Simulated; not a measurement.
## Y interstitial in metastable polar orthorhombic ZrO2

Method: PBE, PAW (plane waves to 420 eV). A supercell of 96 sites (2×2×2 repeats of a cell of 12 atoms) was used; the energies come from a 2×2×2 shifted sampling of its zone. Site at the start: void with 2O nearest, no. 1. Energies of charged states are corrected for periodic images (point charge plus alignment at distant sites). Dielectric constants: PBE linear response of the host. A cell of this size leaves errors of a few tenths of an eV.  Spin–orbit coupling is left out. Each state is the lowest found from its start.

The name describes the start; the neighbours show where the atoms ended.

Charges with a result: +3, +2, +1, 0. Others weren't obtained, and one of them could lie lower, also by skipping a charge.

```csv
charge,moment (μB),point group,largest move off a lattice site (Å),neighbours of the last Y atom of the defect at the end (Å),image correction with alignment (eV)
+3,not spin-polarised,C1,0.60,"O 2.10, O 2.17, O 2.18, O 2.23, O 2.25, O 2.44",1.45
+2,1.0,C1,0.88,"O 2.23, O 2.25, O 2.25, O 2.26, O 2.37, O 2.39, O 2.39, O 2.41 (the shell may go on)",0.87
+1,not spin-polarised,C1,0.92,"O 2.27, O 2.28, O 2.28, O 2.30, O 2.35, O 2.37, O 2.38, O 2.40 (the shell may go on)",0.38
0,1.0,C1,0.94,"O 2.28, O 2.29, O 2.29, O 2.30, O 2.36, O 2.37, O 2.40, O 2.45 (the shell may go on)",0.00
```

Point groups are those of the whole cell at tolerances of 0.03 and 0.1 Å ("near" where only the looser one holds); none is given for unsettled states.

Transition levels above the valence-band maximum: ε(+3/+2) = 2.59 eV; ε(+2/+1) = 2.88 eV; ε(+1/0) = 3.51 eV. On the lower envelope of the bound states, inside the gap: (+3/+2) at 2.59 eV; (+2/+1) at 2.88 eV; (+1/0) at 3.51 eV.

Flagged in the runs: a doubtful potential alignment, a host whose relaxation on this sampling wasn't shown to rest, a strain field that reaches the edge of the cell.
